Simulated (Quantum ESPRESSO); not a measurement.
Checking a run of Quantum ESPRESSO on Si2Ni (Fm-3m, 3 atoms in the cell). The aim is a self-consistent single point with DFT, PBE, plane waves, SSSP 1.1.2 efficiency (PBE) pseudopotentials.

Cell that was meant: a = 3.8228 Å, b = 3.8228 Å, c = 3.8228 Å, α = 60.00°, β = 60.00°, γ = 60.00°.

Part of the input:

```fortran
    ibrav = 0
    nat = 3
    ntyp = 2
    ecutwfc = 25
    ecutrho = 200
    occupations = 'smearing'
    smearing = 'gauss'
    degauss = 0.0099958
```

Output (repeated stretches shortened):

```
     Message from routine setup:
     using ibrav=0 with symmetry is DISCOURAGED, use correct ibrav instead
     G-vector sticks info
   [... lines left out ...]
         3        Ni     tau(   3) = (   0.0000000   0.0000000   0.0000000  )

     number of k points=   104  Gaussian smearing, width (Ry)=  0.0100

     Number of k-points >= 100: set verbosity='high' to print them.

     Dense  grid:    12675 G-vectors     FFT dimensions: (  36,  36,  36)

     Smooth grid:     4573 G-vectors     FFT dimensions: (  24,  24,  24)

     Initial potential from superposition of free atoms

     starting charge      23.9989, renormalised to      26.0000
     Self-consistent Calculation

     iteration #  1     ecut=    25.00 Ry     beta= 0.70

     total energy              =    -329.05803728 Ry
     estimated scf accuracy    <      52.36844874 Ry

     iteration #  2     ecut=    25.00 Ry     beta= 0.70

     total energy              =    -364.04297188 Ry
     estimated scf accuracy    <      90.25777916 Ry

     iteration #  3     ecut=    25.00 Ry     beta= 0.70

     total energy              =    -365.52051154 Ry
     estimated scf accuracy    <      15.46329542 Ry

   [... 22 blocks of this kind left out ...]

     iteration # 26     ecut=    25.00 Ry     beta= 0.70

     total energy              =    -365.39557140 Ry
     estimated scf accuracy    <          3.0E-11 Ry

     iteration # 27     ecut=    25.00 Ry     beta= 0.70
     End of self-consistent calculation

     Number of k-points >= 100: set verbosity='high' to print the bands.

     the Fermi energy is    13.0880 ev

!    total energy              =    -365.39557140 Ry
     estimated scf accuracy    <          8.9E-13 Ry
     smearing contrib. (-TS)   =      -0.00045950 Ry
     internal energy E=F+TS    =    -365.39511190 Ry

     convergence has been achieved in  27 iterations

     Forces acting on atoms (cartesian axes, Ry/au):

     atom    1 type  1   force =    -0.00000000    0.00000000    0.00000000
   [... zero for the other atoms too ...]

     Total force =     0.000000     Total SCF correction =     0.000000

          total   stress  (Ry/bohr**3)                   (kbar)     P=    -2225.95
  -0.01513167  -0.00000000   0.00000000        -2225.95       -0.00        0.00
  -0.00000000  -0.01513167   0.00000000           -0.00    -2225.95        0.00
   0.00000000  -0.00000000  -0.01513167            0.00       -0.00    -2225.95

   JOB DONE.
```

Task: Can these results be used? Check the input.

Result: The run is not sound. The fault is an energy in the wrong unit. A bare number is read in the key's own unit, and eV, Ry (13.6 eV) and Ha (27.2 eV) lie far apart, so the setting ends up far from the one that was meant. To fix it, convert the value to the unit that the key expects. The run converged in 27 iterations without an error; against the sound input the free energy rises by 3.62 eV/atom and the pressure goes from 3.69 to -222.6 GPa.

An input that runs soundly differs in these lines (not the only fix; some lines may just follow from the change or write a value another way):
```diff
-    ecutwfc = 25
-    ecutrho = 200
+    ecutwfc = 50
+    ecutrho = 400
```

With that input, the run converged in 28 iterations: free energy E − TS -4982.3220 eV; Fermi level (on the code's own zero) 13.21 eV; pressure 3.69 GPa (DFT, PBE, plane waves, SSSP 1.1.2 efficiency (PBE) pseudopotentials).

On the sound input: the starting cell comes from a database of computed structures (which also holds hypothetical and non-ambient phases and stackings), without a prior relaxation at this level. Its lattice was rescaled by a random factor within 2.5 % of one. Spin polarisation is off. With a pressure of about 4 GPa the cell is away from its equilibrium volume at this level.
